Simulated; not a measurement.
Input for MoTe2 on TiSe2 (TiSe2 octahedral (1T); MoTe2 trigonal-prismatic (1H); facing atoms over hollows or bridges; layers strained to one cell):

Input:
```yaml
crystal:
  lattice:
    - [3.48297305, 0.0, 0.0]
    - [-1.741486525, 3.016343142, 0.0]
    - [0.0, 0.0, 27.82]
  atoms:
    - { symbol: Se, position: [0.666666667, 0.333333333, 0.322023811] }
    - { symbol: Ti, position: [0.0, 0.0, 0.378313675] }
    - { symbol: Se, position: [0.333333333, 0.666666667, 0.434423938] }
    - { symbol: Te, position: [0.0, 0.0, 0.546768624] }
    - { symbol: Mo, position: [0.333333333, 0.666666667, 0.612428501] }
    - { symbol: Te, position: [0.0, 0.0, 0.678004051] }
  symmetry: { detect: true }
basis:
  ecutwfc: 500
  ecutrho_ratio: 4
  xc_grid: 4
kpoints:
  mp_grid: { grid: [15, 15, 1] }
hamiltonian:
  xc: r2scan
  dispersion: none
  pseudopotentials: { kind: paw }
scf:
  n_extra_bands: 19
  occupations: { method: fermi_dirac, width: 0.05 }
  convergence: { dr2_threshold: 0.000000001 }
output:
  eigenvalues: true
efield:
  axis: 3
  dipole_correction: true
```

Computed with r2SCAN (plane waves to 500 eV, PAW). Spin–orbit coupling is left out; the runs are not spin-polarised. Its k-point mesh 15×15×1, Fermi–Dirac width 0.05 eV. A dipole correction is on.

Question: Write the closing report of this run, without the band table and long remarks, to eight decimals at most.

Answer: 
```
SCF converged after 23 iterations
an eigenvalue changed by more than its tolerance at an iteration that met the thresholds in force, so the SCF went on 2 times, its first undamped step at …
Free energy (F): -32422.509591 eV
Harris-Foulkes:  -32422.509591 eV  (|F-HF|=4.73e-11)
Internal energy: -32422.499313 eV  (E = F + TS)
E sigma→0 (E₀):  -32422.504452 eV
Entropy (-TS):   -0.010278 eV (-1.713 meV/atom)
Fermi energy:    2.569340 eV
Dipole field:    D = 0.017952 V/Å  (p = 0.028997 e·Å, saw-weighted, corrected)
Work function:   Φ+ = 4.9303 eV   Φ− = 5.4297 eV
Levels:          The Fermi level and band energies are counted from a zero that moves with the ramp; work functions are not
--- Per-component energies (eV) ---
  E_band       = -2325.444694
  E_kinetic    = 1314.633412
  E_local      = -108410.138989  (includes V_loc(G=0)·N_el)
  E_nonlocal   = -1662.149012
  E_hartree    = 53950.831584
  E_xc         = -700.956888
  E_vxc        = -827.217437  (∫ρ·V_xc dr)
  E_paw        = -17496.396390  (= ΣΔE_a)
  E_vpaw       = -692.517990  (= ΣTr[D̂ρ^β])
  E_aug_tail   = -0.000402  (compensation charges beyond the density's cutoff)
  E_vtau       = 50.189380  (kinetic-family band-sum trace: ∫τ·v_τ [+ j·A + Jᵃ·Aᵃ] dr)
  E_efield     = 0.000260  (sawtooth field / dipole correction)
  E_vefield    = 0.094397  (∫n·V_field dr)
  E_ewald      = 40585.111602
  E_core_change = -3.434490  (= ΣΔE_core)
  E_smearing   = -0.010278  (= −TS)
  E_closure    = 0.000000  (closes the sum)
  Σ components = -32422.509591   (vs F -32422.509591, Δ=0.00e0)
```

Cost: roughly 100 core-seconds.
